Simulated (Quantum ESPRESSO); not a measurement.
## Quantum ESPRESSO run on Ba2H3I (P-3m1, 6 atoms in the cell): self-consistent single point

Method: PBEsol, PseudoDojo standard norm-conserving (PBESOL) pseudopotentials (plane waves; Quantum ESPRESSO).

This input was run:

```fortran
&CONTROL
    calculation = 'scf'
    prefix = 'scf'
    outdir = './work'
    pseudo_dir = './'
    tprnfor = .true.
    tstress = .true.
/
&SYSTEM
    ibrav = 0
    nat = 6
    ntyp = 3
    ecutwfc = 75
    occupations = 'fixed'
    nbnd = 17
/
&ELECTRONS
    conv_thr = 1.0d-8
    mixing_beta = 0.7
/
ATOMIC_SPECIES
Ba   137.3270  Ba.upf
H      1.0080  H.upf
I    126.9045  I.upf
CELL_PARAMETERS {angstrom}
   4.445672064     0.000000000     0.000000000
  -2.222836032     3.850064944     0.000000000
   0.000000000     0.000000000     7.957159000
ATOMIC_POSITIONS {crystal}
Ba    0.666666667    0.333333333    0.684720000
Ba    0.333333333    0.666666667    0.315280000
H     0.666666667    0.333333333    0.356100000
H     0.333333333    0.666666667    0.643900000
H     0.000000000    0.000000000    0.500000000
I     0.000000000    0.000000000    0.000000000
K_POINTS {automatic}
6 6 3  0 0 0
```

Output, abridged:

```
     Message from routine setup:
     using ibrav=0 with symmetry is DISCOURAGED, use correct ibrav instead
     G-vector sticks info
     --------------------
     sticks:   dense  smooth     PW     G-vecs:    dense   smooth      PW
     Sum        1459    1459    421                80489    80489   12103

     bravais-lattice index     =            0
     lattice parameter (alat)  =       8.4011  a.u.
     unit-cell volume          =     919.0944 (a.u.)^3
     number of atoms/cell      =            6
     number of atomic types    =            3
     number of electrons       =        30.00
     number of Kohn-Sham states=           17
     kinetic-energy cutoff     =      75.0000  Ry
     charge density cutoff     =     300.0000  Ry
     scf convergence threshold =      1.0E-08
     mixing beta               =       0.7000
     number of iterations used =            8  plain     mixing
     Exchange-correlation= PBESOL
                           (   1   4  10   8   0   0   0)

     crystal axes: (cart. coord. in units of alat)
               a(1) = (   1.000000   0.000000   0.000000 )
               a(2) = (  -0.500000   0.866025   0.000000 )
               a(3) = (   0.000000   0.000000   1.789866 )

     reciprocal axes: (cart. coord. in units 2 pi/alat)
               b(1) = (  1.000000  0.577350 -0.000000 )
               b(2) = (  0.000000  1.154701  0.000000 )
               b(3) = (  0.000000 -0.000000  0.558701 )

     ./Ba.upf
     Pseudo is Norm-conserving + core correction, Zval = 10.0
     Using radial grid of 1938 points,  8 beta functions with:

     ./H.upf
     Pseudo is Norm-conserving, Zval =  1.0
     Using radial grid of 1180 points,  3 beta functions with:

     ./I.upf
     Pseudo is Norm-conserving + core correction, Zval =  7.0
     Using radial grid of 1182 points,  8 beta functions with:

     atomic species   valence    mass     pseudopotential
     Ba               10.00   137.32700     Ba( 1.00)
     H                 1.00     1.00800     H ( 1.00)
     I                 7.00   126.90450     I ( 1.00)

     12 Sym. Ops., with inversion, found

   Cartesian axes

     site n.     atom                  positions (alat units)
         1        Ba     tau(   1) = (   0.5000000   0.2886751   1.2255573  )
         2        Ba     tau(   2) = (  -0.0000000   0.5773503   0.5643091  )
         3        H      tau(   3) = (   0.5000000   0.2886751   0.6373714  )
         4        H      tau(   4) = (  -0.0000000   0.5773503   1.1524950  )
         5        H      tau(   5) = (   0.0000000   0.0000000   0.8949332  )
         6        I      tau(   6) = (   0.0000000   0.0000000   0.0000000  )

     number of k points=    17
                       cart. coord. in units 2pi/alat
        k(    1) = (   0.0000000   0.0000000   0.0000000), wk =   0.0185185
        k(    2) = (   0.0000000   0.0000000   0.1862336), wk =   0.0370370
        k(    3) = (   0.0000000   0.1924501   0.0000000), wk =   0.1111111
   [... 14 lines left out ...]

     Dense  grid:    80489 G-vectors     FFT dimensions: (  48,  48,  90)

     Initial potential from superposition of free atoms

     starting charge      29.9694, renormalised to      30.0000

     Self-consistent Calculation

     iteration #  1     ecut=    75.00 Ry     beta= 0.70
     Davidson diagonalization with overlap
     ethr =  1.00E-02,  avg # of iterations =  7.2

     total energy              =    -141.62149820 Ry
     estimated scf accuracy    <       0.40108188 Ry

     iteration #  2     ecut=    75.00 Ry     beta= 0.70
     Davidson diagonalization with overlap
     ethr =  1.34E-03,  avg # of iterations =  4.1

     total energy              =    -141.72501838 Ry
     estimated scf accuracy    <       0.14574577 Ry

     iteration #  3     ecut=    75.00 Ry     beta= 0.70
     Davidson diagonalization with overlap
     ethr =  4.86E-04,  avg # of iterations =  2.8

     total energy              =    -141.76510136 Ry
     estimated scf accuracy    <       0.00901463 Ry

   [... 3 blocks of this kind left out ...]

     iteration #  7     ecut=    75.00 Ry     beta= 0.70
     Davidson diagonalization with overlap
     ethr =  1.49E-09,  avg # of iterations =  8.8

     total energy              =    -141.76820190 Ry
     estimated scf accuracy    <       0.00000032 Ry

     iteration #  8     ecut=    75.00 Ry     beta= 0.70
     Davidson diagonalization with overlap
     ethr =  1.08E-09,  avg # of iterations =  2.0

     End of self-consistent calculation

          k = 0.0000 0.0000 0.0000 ( 10043 PWs)   bands (ev):

   -20.6865 -20.5760  -7.1841  -5.7750  -5.7090  -5.7090  -5.6747  -5.5624
    -5.5624   2.6785   2.8970   4.1721   4.1721   4.2520   6.4360   9.0615
     9.1820

          k = 0.0000 0.0000 0.1862 ( 10128 PWs)   bands (ev):

   -20.6850 -20.5775  -7.0867  -6.2318  -5.7099  -5.7099  -5.5614  -5.5614
    -5.2898   2.0790   3.5588   4.1561   4.1561   4.3014   6.4669   9.0204
     9.1968

   [... 15 blocks of this kind left out ...]

     highest occupied, lowest unoccupied level (ev):     6.4669    8.6917

!    total energy              =    -141.76820197 Ry
     estimated scf accuracy    <          4.9E-09 Ry

     The total energy is the sum of the following terms:
     one-electron contribution =     -11.60439744 Ry
     hartree contribution      =      16.40465567 Ry
     xc contribution           =     -36.23796820 Ry
     ewald contribution        =    -110.33049201 Ry

     convergence has been achieved in   8 iterations

     Forces acting on atoms (cartesian axes, Ry/au):

     atom    1 type  1   force =     0.00000000    0.00000000    0.00120915
     atom    2 type  1   force =    -0.00000000   -0.00000000   -0.00120915
     atom    3 type  2   force =    -0.00000000   -0.00000000    0.00057045
     atom    4 type  2   force =    -0.00000000   -0.00000000   -0.00057045
     atom    5 type  2   force =    -0.00000000    0.00000000    0.00000000
     atom    6 type  3   force =     0.00000000    0.00000000    0.00000000

     Total force =     0.001891     Total SCF correction =     0.000207
     SCF correction compared to forces is large: reduce conv_thr to get better values

          total   stress  (Ry/bohr**3)                   (kbar)     P=       -3.92
  -0.00002583   0.00000000   0.00000000           -3.80        0.00        0.00
   0.00000000  -0.00002583   0.00000000            0.00       -3.80        0.00
   0.00000000   0.00000000  -0.00002825            0.00        0.00       -4.16

   JOB DONE.
```

The run converged in 8 iterations.

The starting cell comes from a database of computed structures (which also holds hypothetical and non-ambient phases and stackings), without a prior relaxation at this level. Its lattice was rescaled by a random factor within 2.5 % of one. Spin-orbit coupling is off.

Cost on one core of a shared machine: roughly 90 s.
